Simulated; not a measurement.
BaCuSF: element substitutions

Base system: BaCuSF (space group P4/nmm, No. 129; a cell from a computed database, its experimental status unchecked).

```xyz
8
Lattice="4.0352 0.0000 0.0000 0.0000 4.0352 0.0000 0.0000 0.0000 8.9613" Properties=species:S:1:pos:R:3 pbc="T T T"
Ba     0.0000     2.0176     7.3456
Ba     2.0176     0.0000     1.6157
Cu     2.0176     2.0176     4.4806
Cu     0.0000     0.0000     4.4806
S      0.0000     2.0176     3.1912
S      2.0176     0.0000     5.7701
F      2.0176     2.0176     0.0000
F      0.0000     0.0000     0.0000
```

Each row replaces one element on all its sites; cell and atoms are relaxed.

All numbers come from PBEsol (PAW; 420 eV plane waves; spin-orbit coupling left out).

**Question.** Only one of these keeps a band gap. Which?
A) Cu → Pd
B) S → Pd
C) Ba → Be

**Answer.** C, Ba → Be. Computed: Ba → Be: 0.28 eV; Cu → Pd: zero; S → Pd: zero

Whether these cells are dynamically stable was not tested. As relaxed here, BeCuSF, BaPdSF and BaCuPdF are hypothetical phases, not in the database extracts checked. No Hubbard U is applied. The final runs are not spin-polarised. BaCuPdF changed shape or symmetry markedly on relaxing and may have left the parent's structure type. BaPdSF has a high density of states at the Fermi level and may be magnetic at this level. PBEsol usually underestimates band gaps, so the true gap of BeCuSF in this structure is probably larger than 0.28 eV.
